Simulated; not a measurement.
The parent structure is W in the bcc (W type) structure (space group Im-3m, No. 229; relaxed with 0.1 eV smearing).

```yaml
crystal:
  lattice:
    - [-1.59190, 1.59190, 1.59190]
    - [1.59190, -1.59190, 1.59190]
    - [1.59190, 1.59190, -1.59190]
  atoms:
    - { symbol: W, position: [0.00000, 0.00000, 0.00000] }
```

Cartesian axes are those of the cell as printed.

The values are results of plane-wave PAW DFT at the PBE level (unnamed code 420 eV), spin-orbit coupling left out, not measurements.

Strains are applied to the cell and any free atomic positions relax; under biaxial strain the out-of-plane vector relaxes too.

One change was made to it. Results:

The pressure (mean of the normal stresses, compression positive) goes from zero to 7.7 GPa; the energy goes up by 23 meV/atom.

**Question.** What was done to the base?
A. biaxial strain −2.00 %, plane normal [001], relaxed out of plane
B. biaxial strain +2.00 %, plane normal [001], relaxed out of plane
C. biaxial strain −1.00 %, plane normal [001], relaxed out of plane
D. biaxial strain +0.50 %, plane normal [001], relaxed out of plane

**Answer.** A, biaxial strain −2.00 %, plane normal [001], relaxed out of plane. For comparison, the pressure in the other runs: biaxial strain −1.00 %, plane normal [001], relaxed out of plane gives 3.8 GPa; biaxial strain +0.50 %, plane normal [001], relaxed out of plane gives -1.8 GPa; biaxial strain +2.00 %, plane normal [001], relaxed out of plane gives -6.9 GPa.

Whether these cells are dynamically stable was not tested. The final runs are not spin-polarised.
